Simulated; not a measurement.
## How the band gap of Li3OCl (Pm-3m, No. 221; start mp-985585) moves with the method

No measured value is used here.

| level (code) | value (eV) |
|---|---|
| LDA | 4.65 (direct) |
| PBEsol | ? |
| r²SCAN | ? |
| HSE06 | 6.44 (direct) |
| r²SCAN0 | 7.63 (direct) |
| G0W0@PBEsol | 7.49 ± 0.001 (direct) |
| G0W0@PBEsol+SOC | 7.49 ± 0.001 |

**Question.** Some entries are withheld; supply them.

**Answer.** 
- PBEsol, value (eV): 4.75 (direct)
- r²SCAN, value (eV): 5.62 (direct)

Computed values are for a static lattice.  A ± on a computed value is a rough bar: the spread of its extrapolation, a floor set from checks against published values, or a statistical error. Values are at the PBEsol cell. Cutoffs and k meshes differ between the levels. The program's density-functional and Hartree–Fock values are scalar-relativistic unless marked +SOC, with PAW data made under PBE.

A start named mp-… is a Materials Project structure, which can be a computed phase never made.
